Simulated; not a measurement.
A structure of HfS2 on ZrS2 (ZrS2 octahedral (1T); HfS2 octahedral (1T); the planes next to the gap being S below and S above; layers strained to one cell) off equilibrium:

```xyz
6
Lattice="3.6489 0.0000 0.0000 -1.8245 3.1601 0.0000 0.0000 0.0000 26.9000" Properties=species:S:1:pos:R:3 pbc="T T T"
S      1.8245     1.0534     9.0000
Zr     0.0000     0.0000    10.4500
S      0.0000     2.1067    11.9000
S      1.8245     1.0534    15.0000
Hf     0.0000     2.1067    16.4500
S      0.0000     0.0000    17.9000
```

These are PBE (plane waves to 420 eV, PAW) values and carry that method's errors. Scalar-relativistic, without spin–orbit coupling. Its k-point mesh 9×9×1, Fermi–Dirac width 0.01 eV. A dipole correction is on.

Question: What forces act on the atoms (eV/Å, in the order given)?

Answer: 
```json
[
 {"atom": "S1", "Fx": "0.000", "Fy": "0.000", "Fz": "-0.174"},
 {"atom": "Zr2", "Fx": "0.000", "Fy": "0.000", "Fz": "-0.027"},
 {"atom": "S3", "Fx": "0.000", "Fy": "0.000", "Fz": "0.091"},
 {"atom": "S4", "Fx": "0.000", "Fy": "0.000", "Fz": "0.112"},
 {"atom": "Hf5", "Fx": "0.000", "Fy": "0.000", "Fz": "0.025"},
 {"atom": "S6", "Fx": "0.000", "Fy": "0.000", "Fz": "-0.028"}
]
```
